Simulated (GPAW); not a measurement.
# Sensitivity of a calculation on Sc5Ge3 (P6_3/mcm, 16 atoms in the cell) to its settings

```
CELL_PARAMETERS angstrom
      7.92712     0.00000     0.00000
     -3.96356     6.86509     0.00000
      0.00000     0.00000     5.90059
ATOMIC_POSITIONS crystal
  Sc 0.33333 0.66667 0.00000
  Sc 0.66667 0.33333 0.00000
  Sc 0.66667 0.33333 0.50000
  Sc 0.33333 0.66667 0.50000
  Sc 0.24083 0.00000 0.25000
  Sc 0.75917 0.00000 0.75000
  Sc 0.24083 0.24083 0.75000
  Sc 0.75917 0.75917 0.25000
  Sc 0.00000 0.24083 0.25000
  Sc 0.00000 0.75917 0.75000
  Ge 0.60665 0.00000 0.25000
  Ge 0.39335 0.00000 0.75000
  Ge 0.60665 0.60665 0.75000
  Ge 0.39335 0.39335 0.25000
  Ge 0.00000 0.60665 0.25000
  Ge 0.00000 0.39335 0.75000
```

Base run A: LDA (Perdew-Wang 92), GPAW PAW datasets LDA (gpaw-data 1.0.1) in GPAW, self-consistent single point.

Its settings: mode = pw; ecut = 850 eV; xc = LDA; kpts = 3 3 3; mesh shift (steps) = 0 0 0; occupations.name = methfessel-paxton; occupations.width = 0.272 eV; occupations.order = 0; nbands = -20; convergence.density = 1e-05 e/electron; convergence.energy = 1e-05 eV/electron; symmetry.symmorphic = false; symmetry.tolerance = 0.0005; maxiter = 150.

The starting cell comes from a database of computed structures (which also holds hypothetical and non-ambient phases and stackings), without a prior relaxation at this level. Its lattice was rescaled by a random factor within 2.5 % of one. In the base run, with a pressure of about -5 GPa the cell is away from its equilibrium volume at this level. Without a gap this mesh is coarse (it stands for a supercell whose shortest vector is 18 Å).

ΔF is the free energy per atom less that of run A. A dash stands where there is no value to compare (another energy zero or no entropy term, no result, no spin, no clean gap, or a mesh too coarse for one). 

```json
[
 {"run": "A", "change": "base", "ΔF (meV/atom)": "0.00", "pressure (GPa)": "-4.99", "largest force (eV/Å)": "0.144"},
 {"run": "B", "change": "ecut: 850 eV → 680 eV", "ΔF (meV/atom)": "0.50", "pressure (GPa)": "-5.00", "largest force (eV/Å)": "0.144"},
 {"run": "C", "change": "lattice scaled by 0.97; ecut: 850 eV → 510 eV", "ΔF (meV/atom)": "-7.7", "pressure (GPa)": "–", "largest force (eV/Å)": "0.119"},
 {"run": "D", "change": "occupations.width: 0.272 eV → 0.15 eV", "ΔF (meV/atom)": "8.0", "pressure (GPa)": "-5.05", "largest force (eV/Å)": "0.081"},
 {"run": "E", "change": "convergence.density: 1e-05 e/electron → 0.0001 e/electron; convergence.energy: 1e-05 eV/electron → 7e-06 eV/electron; convergence.eigenstates: default → 7e-10", "ΔF (meV/atom)": "0.00", "pressure (GPa)": "-4.99", "largest force (eV/Å)": "0.144"},
 {"run": "F", "change": "mixer.beta: default → 0.05; mixer.nmaxold: default → 8", "ΔF (meV/atom)": "0.00", "pressure (GPa)": "-4.99", "largest force (eV/Å)": "0.145"},
 {"run": "G", "change": "h: default → 0.12 Å", "ΔF (meV/atom)": "0.00", "pressure (GPa)": "-4.99", "largest force (eV/Å)": "0.144"}
]
```

Run D against A: The free energy rises by 8.0 meV/atom, the pressure hardly changes (-4.99 to -5.05 GPa) and the largest force goes from 0.144 to 0.081 eV/Å.

Run C against A: The free energy falls by 7.7 meV/atom and the largest force goes from 0.144 to 0.119 eV/Å.
